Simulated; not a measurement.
A periodic model of liquid or glassy (it is in mid-quench) Si$_{24}$O$_{51}$Ga$_{2}$: The frame is taken from the quench, at a set temperature of 2537 K (mean kinetic temperature of the ramp that ends there 2824 K), run with the CHGNet potential and a short-range wall. O atoms were pushed apart under 1.9 Å during the dynamics, to hinder bonds among them. The volume is set by the preparation, not predicted. It is a model cell: composition and starting density were chosen by hand, and all elements were melted together. The stretch lasted under a few ps.

```yaml
crystal:
  lattice:
    - [10.47069, 0.00000, 0.00000]
    - [0.00000, 10.47069, 0.00000]
    - [0.00000, 0.00000, 10.47069]
  atoms:
    - { symbol: Si, position: [0.79429, 0.11115, 0.90307] }
    - { symbol: Si, position: [0.35354, 0.21765, 0.42703] }
    - { symbol: Si, position: [0.31775, 0.28180, 0.09501] }
    - { symbol: Si, position: [0.77672, 0.48240, 0.83408] }
    - { symbol: Si, position: [0.71909, 0.93189, 0.23476] }
    - { symbol: Si, position: [0.75986, 0.94524, 0.68068] }
    - { symbol: Si, position: [0.95525, 0.99959, 0.05632] }
    - { symbol: Si, position: [0.06757, 0.16965, 0.57581] }
    - { symbol: Si, position: [0.45673, 0.54486, 0.44829] }
    - { symbol: Si, position: [0.09145, 0.78064, 0.28691] }
    - { symbol: Si, position: [0.19138, 0.52707, 0.79030] }
    - { symbol: Si, position: [0.76911, 0.45453, 0.11407] }
    - { symbol: Si, position: [0.48178, 0.01760, 0.59105] }
    - { symbol: Si, position: [0.50081, 0.89975, 0.08611] }
    - { symbol: Si, position: [0.57904, 0.68755, 0.19847] }
    - { symbol: Si, position: [0.89969, 0.97017, 0.41260] }
    - { symbol: Si, position: [0.47337, 0.59395, 0.72818] }
    - { symbol: Si, position: [0.24133, 0.04063, 0.04163] }
    - { symbol: Si, position: [0.97165, 0.49327, 0.31399] }
    - { symbol: Si, position: [0.67202, 0.75952, 0.85225] }
    - { symbol: Si, position: [0.24488, 0.94974, 0.71804] }
    - { symbol: Si, position: [0.31755, 0.80334, 0.50100] }
    - { symbol: Si, position: [0.97602, 0.41812, 0.62427] }
    - { symbol: Si, position: [0.62362, 0.25452, 0.98641] }
    - { symbol: O, position: [0.81065, 0.49647, 0.28286] }
    - { symbol: O, position: [0.48108, 0.24666, 0.03253] }
    - { symbol: O, position: [0.89250, 0.15315, 0.01355] }
    - { symbol: O, position: [0.40882, 0.38694, 0.41816] }
    - { symbol: O, position: [0.66539, 0.10383, 0.97189] }
    - { symbol: O, position: [0.54891, 0.55979, 0.58087] }
    - { symbol: O, position: [0.95986, 0.39912, 0.46559] }
    - { symbol: O, position: [0.17797, 0.41791, 0.89749] }
    - { symbol: O, position: [0.32836, 0.18310, 0.25655] }
    - { symbol: O, position: [0.14973, 0.06277, 0.65886] }
    - { symbol: O, position: [0.21721, 0.83646, 0.61643] }
    - { symbol: O, position: [0.34284, 0.64789, 0.50055] }
    - { symbol: O, position: [0.39241, 0.00719, 0.71459] }
    - { symbol: O, position: [0.45441, 0.86316, 0.50265] }
    - { symbol: O, position: [0.84161, 0.98839, 0.15942] }
    - { symbol: O, position: [0.73811, 0.29912, 0.86672] }
    - { symbol: O, position: [0.11697, 0.02536, 0.12730] }
    - { symbol: O, position: [0.16393, 0.95825, 0.88165] }
    - { symbol: O, position: [0.85910, 0.95136, 0.56463] }
    - { symbol: O, position: [0.84686, 0.47197, 0.98615] }
    - { symbol: O, position: [0.47738, 0.14878, 0.50030] }
    - { symbol: O, position: [0.25004, 0.18562, 0.99990] }
    - { symbol: O, position: [0.61453, 0.99870, 0.65823] }
    - { symbol: O, position: [0.60915, 0.84722, 0.96500] }
    - { symbol: O, position: [0.86399, 0.45772, 0.71635] }
    - { symbol: O, position: [0.19118, 0.67717, 0.83922] }
    - { symbol: O, position: [0.57717, 0.98133, 0.18806] }
    - { symbol: O, position: [0.25388, 0.40834, 0.14015] }
    - { symbol: O, position: [0.22197, 0.21516, 0.53497] }
    - { symbol: O, position: [0.51388, 0.59894, 0.30385] }
    - { symbol: O, position: [0.51275, 0.72149, 0.78236] }
    - { symbol: O, position: [0.47278, 0.75220, 0.11804] }
    - { symbol: O, position: [0.09146, 0.51672, 0.66321] }
    - { symbol: O, position: [0.74504, 0.98799, 0.38917] }
    - { symbol: O, position: [0.94311, 0.89012, 0.96350] }
    - { symbol: O, position: [0.34977, 0.52330, 0.73070] }
    - { symbol: O, position: [0.98310, 0.11365, 0.43191] }
    - { symbol: O, position: [0.21601, 0.82872, 0.39013] }
    - { symbol: O, position: [0.16235, 0.78110, 0.13945] }
    - { symbol: O, position: [0.71642, 0.31421, 0.12054] }
    - { symbol: O, position: [0.82358, 0.03093, 0.78365] }
    - { symbol: O, position: [0.73928, 0.80659, 0.71590] }
    - { symbol: O, position: [0.00626, 0.40834, 0.19274] }
    - { symbol: O, position: [0.37807, 0.97552, 0.05236] }
    - { symbol: O, position: [0.99666, 0.25966, 0.69055] }
    - { symbol: O, position: [0.05700, 0.62216, 0.31185] }
    - { symbol: O, position: [0.60360, 0.43706, 0.79556] }
    - { symbol: O, position: [0.97274, 0.87074, 0.33277] }
    - { symbol: O, position: [0.68734, 0.59552, 0.13366] }
    - { symbol: O, position: [0.75026, 0.63921, 0.84298] }
    - { symbol: O, position: [0.69365, 0.78002, 0.26970] }
    - { symbol: Ga, position: [0.12856, 0.46263, 0.07536] }
    - { symbol: Ga, position: [0.10361, 0.79750, 0.94667] }
```

Level of theory: PBE, scalar-relativistic without spin-orbit coupling (plane waves to 420 eV, PAW). Sampling: the zone centre alone; Fermi-Dirac width 0.1 eV; no spin polarisation.

Task: What static pressure (without the ions' kinetic part) does the frame have on this sampling and cutoff?

Result: -1.51 GPa

Task: Predict the force on each atom.

Result: 
| atom | Fx | Fy | Fz |
|---|---|---|---|
| Si1 | 1.56 | 5.84 | -0.82 |
| Si2 | -1.38 | 4.71 | -1.24 |
| Si3 | 5.77 | -2.94 | 3.30 |
| Si4 | -5.63 | -2.10 | 2.33 |
| Si5 | -0.85 | -0.03 | 3.91 |
| Si6 | -0.54 | 2.11 | -5.12 |
| Si7 | 1.42 | 6.17 | 4.02 |
| Si8 | 1.65 | -1.75 | -1.28 |
| Si9 | -0.03 | -1.06 | 0.16 |
| Si10 | 3.97 | -1.36 | 0.61 |
| Si11 | 1.44 | 1.11 | -2.29 |
| Si12 | -0.45 | 4.09 | 5.36 |
| Si13 | 0.93 | -1.88 | -2.49 |
| Si14 | 2.82 | -1.64 | -2.67 |
| Si15 | 5.29 | -3.83 | 3.14 |
| Si16 | -1.78 | 5.56 | 5.43 |
| Si17 | 7.24 | -5.05 | -3.82 |
| Si18 | -1.49 | -1.67 | -1.96 |
| Si19 | -4.70 | -1.30 | 2.41 |
| Si20 | -5.15 | 1.67 | -2.27 |
| Si21 | -3.18 | 3.50 | 0.08 |
| Si22 | -1.88 | -3.83 | -0.98 |
| Si23 | 1.10 | -2.09 | -0.65 |
| Si24 | 3.69 | 2.63 | 0.60 |
| O25 | 2.73 | -0.79 | -1.06 |
| O26 | -3.97 | 1.76 | 1.03 |
| O27 | 3.55 | -3.06 | -0.88 |
| O28 | -0.33 | -0.13 | 0.51 |
| O29 | -3.96 | -1.36 | 1.09 |
| O30 | -1.32 | 0.23 | -0.43 |
| O31 | 1.05 | 2.02 | -0.01 |
| O32 | -1.01 | 0.76 | 1.41 |
| O33 | 0.22 | 1.43 | 0.48 |
| O34 | -1.00 | -2.23 | 1.61 |
| O35 | 0.91 | -0.06 | 2.37 |
| O36 | -0.01 | -0.56 | -0.96 |
| O37 | -2.58 | -0.44 | 1.28 |
| O38 | 1.64 | 4.76 | 1.24 |
| O39 | -0.55 | -1.10 | 0.88 |
| O40 | -0.08 | -4.07 | 1.54 |
| O41 | -3.46 | -0.55 | -0.67 |
| O42 | 3.55 | -0.26 | -0.26 |
| O43 | 1.79 | -1.03 | 0.77 |
| O44 | 1.36 | 0.92 | -2.53 |
| O45 | -1.38 | -1.47 | 0.00 |
| O46 | -0.68 | 0.50 | -0.95 |
| O47 | 1.50 | 0.91 | -0.26 |
| O48 | 0.89 | 1.10 | 0.11 |
| O49 | -0.07 | 0.73 | -1.02 |
| O50 | -1.48 | 0.92 | 1.62 |
| O51 | 0.76 | 0.66 | 0.24 |
| O52 | 7.45 | -1.87 | 3.32 |
| O53 | 1.59 | 1.49 | -3.75 |
| O54 | -1.63 | -1.11 | 3.03 |
| O55 | 1.96 | 3.50 | 2.51 |
| O56 | -2.70 | 1.01 | -0.29 |
| O57 | 1.33 | -0.46 | 1.06 |
| O58 | -0.05 | -0.21 | -4.80 |
| O59 | 0.72 | -4.21 | -2.49 |
| O60 | -7.03 | -2.31 | 1.54 |
| O61 | 1.03 | -0.63 | 2.08 |
| O62 | -2.53 | -0.14 | -3.67 |
| O63 | -2.08 | -0.43 | -0.16 |
| O64 | -3.00 | -1.76 | -1.49 |
| O65 | 1.61 | 1.03 | 1.15 |
| O66 | -0.67 | -2.12 | 2.24 |
| O67 | 1.84 | -0.60 | -1.99 |
| O68 | -1.91 | 0.60 | -0.81 |
| O69 | 0.83 | 1.11 | -3.69 |
| O70 | 0.20 | 1.92 | 0.38 |
| O71 | 0.12 | 4.08 | 0.74 |
| O72 | 1.74 | -2.66 | -1.65 |
| O73 | -1.51 | -1.05 | -2.96 |
| O74 | 2.38 | -3.89 | 1.91 |
| O75 | -0.88 | 1.07 | -1.48 |
| Ga76 | -7.40 | 2.15 | -4.32 |
| Ga77 | 0.70 | -0.99 | 0.70 |
(forces in eV/Å)
